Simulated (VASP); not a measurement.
# PbTe: stress against strain

PbTe (rock salt, Fm-3m, 33.406 Å³/atom and stress up to 0.03 GPa in the relaxed cell, cube axes along x, y and z) under a strain ε along a cube axis (axis z), the other axes held. PBEsol in VASP (plane waves, PAW), 480 eV, 8×8×8 Γ-centred mesh, Gaussian smearing 0.05 eV; ions are relaxed, or left where forces stay under 0.02 eV/Å, within the symmetry of each cell. Stress is positive for a compressed cell.

Here s stands for strain and y for stress zz.

| strain (%) | stress zz (GPa) |
|---|---|
| -1.00 | 1.38 |
| -0.50 | 0.69 |
| 0.00 | 0.03 |
| 0.50 | -0.58 |
| 1.00 | -1.15 |
| 2.00 | ? |

### Question
Fit y against s with a straight line, and predict the withheld value at s = 2.00.

### Answer
Means: s 0, y 0.074. About the means, the sum of products is -3.1650 and the sum of squares of s is 2.5000; the slope is their ratio. Least squares gives y = 0.074 - 1.2660·s. Residuals (row less fit): 0.040, -0.017, -0.044, -0.021, 0.042; standard error 0.045 (degrees of freedom: 3). The slope gives the elastic constant C11 = 127 ± 3 GPa (± standard error of the fit, which holds the terms cut off). At the withheld row, y = 0.074 - 1.2660 × 2.0 = -2.458 GPa. The calculation gives -2.18 GPa, 0.278 GPa above the prediction (7.8 % of the range of y in the table). The row lies outside the fitted rows, so this is an extrapolation. From the scatter of the fitted rows alone, a prediction at this place has a standard error of 0.075 GPa, so the miss is 3.7 times that.

A polynomial of degree 2 through the 6 other runs of the series gives -2.17 there, so most of the miss is curvature that the fit leaves out. Spin-orbit coupling is left out, which can shift these values for the heavy elements here. Rows are the converged runs of the series near zero and its far end, less any whose ions stayed unrelaxed beside relaxed ones; series whose fitted rows scatter by over a few per cent of the range, as at a crossing or softening among them, aren't shown in this form. Most that stay on the fit to the last digits aren't either.
